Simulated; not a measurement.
Take PbI₂ in the CdI2 type structure (space group P-3m1, No. 164; a = 4.559 Å, c = 6.973 Å) as the base.

(Cell as relaxed with PBE-D3(BJ).)

Levels (PAW, earlier PAW set): PBE-D3(BJ) (420 eV, no SOC); r2SCAN+rVV10 (500 eV, no spin-orbit coupling).

Each level relaxes its own structure.

```
base                 PBE-D3(BJ)  r2SCAN+rVV10
-------------------  ----------  ------------
volume per atom        41.84 Å³      42.36 Å³
lattice parameter a     4.559 Å       4.560 Å
band gap                2.19 eV       2.59 eV
```

Perturbation: a free-standing slab of 4 layers (12 atoms, 3 a layer) is cut normal to the stacking axis, with 15 Å of vacuum and the in-plane cell relaxed.

| quantity | PBE-D3(BJ) | r2SCAN+rVV10 |
|---|---|---|
| valence-band top at Γ (three highest levels, from the VBM) | 0.00, -0.18, -0.45 eV | … |
| thickness between the outermost nuclei | 24.73 Å | … |
| band gap | 2.28 eV | … |

**Question.** Predict the r2SCAN+rVV10 column.

**Answer.** 
- valence-band top at Γ (three highest levels, from the VBM), r2SCAN+rVV10: 0.00, -0.18, -0.44 eV
- thickness between the outermost nuclei, r2SCAN+rVV10: 24.93 Å
- band gap, r2SCAN+rVV10: 2.67 eV

PBE-D3(BJ)'s thickness between the outermost nuclei lies 0.20 Å below r2SCAN+rVV10's; PBE-D3(BJ)'s band gap lies 0.39 eV below r2SCAN+rVV10's. Neither level is exact; r2SCAN+rVV10 is the comparison here, not a measurement.

Spin-orbit coupling, missing from the scalar runs, can matter with I and Pb. Stability against distortions was not tested.
